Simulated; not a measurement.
Short convergence ladders for ScPt3 (Pm-3m, 4 atoms in the cell)

```xyz
4
Lattice="3.9643 0.0000 0.0000 0.0000 3.9643 0.0000 0.0000 0.0000 3.9643" Properties=species:S:1:pos:R:3 pbc="T T T"
Sc     0.0000     0.0000     0.0000
Pt     1.9822     1.9822     0.0000
Pt     0.0000     1.9822     1.9822
Pt     1.9822     0.0000     1.9822
```

Base method: LDA (PW92), default PAW files made with PBE (plane waves).

Base settings: basis.ecutwfc = 30.9 Ry; kpoints.mp_grid.grid = 8 8 8; hamiltonian.xc = lda; hamiltonian.pseudopotentials = {kind: paw} (the program's default PAW files); scf.occupations.method = fermi_dirac; scf.occupations.width = 0.0073 Ry.

Core times come from one kind of shared machine, to one figure; runs under 30 s give none.

**Zone-centre phonons against the cutoff**

In this ladder: phonons.method = dfpt.

The mesh stays at the base's, so the ladder's end is converged at best in this setting alone.

Frequencies are those of the unrelaxed cell, without the LO-TO term of polar crystals.

Only quantities that move along the ladder and can be compared are tabulated.

| basis.ecutwfc | highest zone-centre frequency (cm⁻¹) | lowest optical frequency (cm⁻¹) | core time / last (rough) |
|---|---|---|---|
| 15.4 Ry | 227.2 | 82.3 | 0.2 |
| 18.4 Ry | 245.3 | 129.9 | 0.3 |
| 21.7 Ry | 217.4 | 119.4 | 0.3 |
| 30.9 Ry | 219.2 | 118.2 | 0.6 |
| 46.3 Ry | 219.1 | 118.2 | 1 |

Coarsest basis.ecutwfc that holds the highest zone-centre frequency within 1 cm⁻¹ of the last step, with all finer ones: 30.9 Ry; the step before is off by 1.7 cm⁻¹.

Coarsest basis.ecutwfc that holds the lowest optical frequency within 10 cm⁻¹ of the last step, with all finer ones: 21.7 Ry, at about 0.3 of the last step's time; the step before is off by 12 cm⁻¹.

**Zone-centre phonons against the mesh**

In this ladder: phonons.method = dfpt.

Frequencies are those of the unrelaxed cell, without the LO-TO term of polar crystals.

Only quantities that move along the ladder and can be compared are tabulated.

```csv
kpoints.mp_grid.grid,highest zone-centre frequency (cm⁻¹),lowest optical frequency (cm⁻¹),core time / last (rough)
2 2 2,176.8,103.6,–
4 4 4,217.3,125.3,–
7 7 7,220.4,119.5,0.08
10 10 10,220.0,119.0,0.3
15 15 15,219.8,118.8,1
```

Coarsest kpoints.mp_grid.grid that holds the lowest optical frequency within 2 cm⁻¹ of the last step, with all finer ones: 7 7 7, at about 0.08 of the last step's time; the step before is off by 6.5 cm⁻¹.

Coarsest kpoints.mp_grid.grid that holds the highest zone-centre frequency within 10 cm⁻¹ of the last step, with all finer ones: 4 4 4; the step before is off by 43 cm⁻¹.

**The force threshold of a relaxation**

On ScPt3 (P4mm, 4 atoms in the cell): one atom moved by 0.15 angstrom.

In this ladder: relax = atoms.

The mesh stays at the base's, so the ladder's end is converged at best in this setting alone.

Only quantities that move along the ladder and can be compared are tabulated.

```csv
relax.f_tol,free energy less the last step's (meV/atom),largest force left (eV/Å),relaxation steps,core time / last (rough)
0.2 eV/Å,0.18,0.0918,3,0.6
0.1 eV/Å,0.18,0.0918,3,0.7
0.05 eV/Å,0.00,0.0019,3,0.6
0.02 eV/Å,0.00,0.0017,4,0.9
0.005 eV/Å,0.00,0.0017,4,0.9
0.001 eV/Å,0.00,0.0000,5,1
```

Coarsest relax.f_tol that holds the free energy within 0.05 meV/atom of the last step, with all finer ones: 0.05 eV/Å; the step before is off by 0.18 meV/atom.

Coarsest relax.f_tol that holds the largest force left within 0.01 eV/Å of the last step, with all finer ones: 0.05 eV/Å; the step before is off by 0.092 eV/Å.

On the base run: the starting cell comes from a database of computed structures (which also holds hypothetical and non-ambient phases and stackings), without a prior relaxation at this level. Its lattice was rescaled by up to half a per cent. Spin polarisation is off. In the base run, with a pressure of about -7 GPa the cell is away from its equilibrium volume at this level.

Keys are those of the program.
